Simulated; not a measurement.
# BaZrO3 under a change: Se on a O site, symmetric start

Base system: a 20-atom supercell of BaZrO3 in the cubic perovskite structure (space group Pm-3m, No. 221; a = 4.205 Å) at its relaxed geometry.

It is then changed as follows: one O atom is replaced by Se, atoms relaxed at fixed cell.

Calculations: unnamed code, r2SCAN, PAW, cutoff 500 eV, no spin-orbit coupling. Γ-centred 4×4×4 mesh, Fermi–Dirac width 0.01 eV.

The pressure goes from zero to 13.3 GPa and the gap of the supercell falls by 0.81 eV, from 3.73 eV to 2.92 eV. The total moment of the cell amounts to 0.0 μB and the largest displacement of a host atom from its site in the perfect cell amounts to 0.22 Å. The mean distance from the defect site to its nearest host atoms goes up by 0.22 Å to 2.32 Å.

Final structure:

```xyz
20
Lattice="4.2050 -4.2050 -4.2050 -4.2050 4.2050 -4.2050 4.2050 4.2050 4.2050" Properties=species:S:1:pos:R:3 pbc="T T T"
Ba     0.0000    -0.0458    -4.2508
Ba     0.0000    -0.0458     0.0458
Ba     0.0000     4.2508     0.0458
Ba     4.2050     0.0458    -0.0458
Zr     2.3234     2.1025    -2.1025
Zr     2.1025     2.1025     2.1025
Zr     1.8816     6.3075     2.1025
Zr     6.3075     2.1025     2.1025
Se     0.0000     2.1025    -2.1025
O      4.2050    -2.1025    -2.1025
O      4.2050     2.1025    -2.1025
O      4.2050     2.1025     2.1025
O      2.2728     2.1025    -4.2120
O      2.2728     2.1025     0.0070
O      1.9322     6.3075    -0.0070
O      6.1372     2.1025     0.0070
O      2.2728    -0.0070    -2.1025
O     -2.2728     4.2120    -2.1025
O      1.9322     4.1979     2.1025
O      2.2728     4.2120    -2.1025
```

Cost of the whole job for the changed cell (relaxation, final SCF and bands): about 17 core-minutes (a rough figure).

In so small a cell the defect repeats every few ångströms: this is an ordered compound, not a dilute defect. The defect started on the symmetric site and kept its symmetry, so it may sit on a saddle. Seeded moments were not kept for Se on a O site. The defect cell is spin-polarised and ends with 0.0 μB.
